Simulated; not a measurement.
MgSe (P6₃mc, No. 186, 4 atoms in the cell; start mp-1018040; a measured phase of this formula has another space group), treated with PBEsol (plane waves, PAW).

Numerical settings: plane-wave cutoff 500 eV, 12×12×6 k mesh (along the axes of the cell as run), gaussian smearing 0.02 eV, scalar-relativistic PAW data made under PBE.

Cell (relaxed at this level):

Space group P6₃mc (No. 186); a = 4.2179 Å, b = 4.2179 Å, c = 6.7882 Å, α = 90.00°, β = 90.00°, γ = 120.00°

```csv
atom,site,symmetry,x,y,z
Mg,2b,3m.,0.6667,0.3333,0.4978
Se,2b,3m.,0.3333,0.6667,0.3772
```

**Question.** Give the computed band gap.

**Answer.** 
- band gap: 2.53 eV (on the SCF k mesh)

Note: the relaxation could not lower the start's symmetry, so the cell can be a saddle point above a distorted one.

Spin–orbit coupling is not included.

A start named mp-… is a Materials Project structure, which need not be a measured phase.

The program is a code for electronic structure.
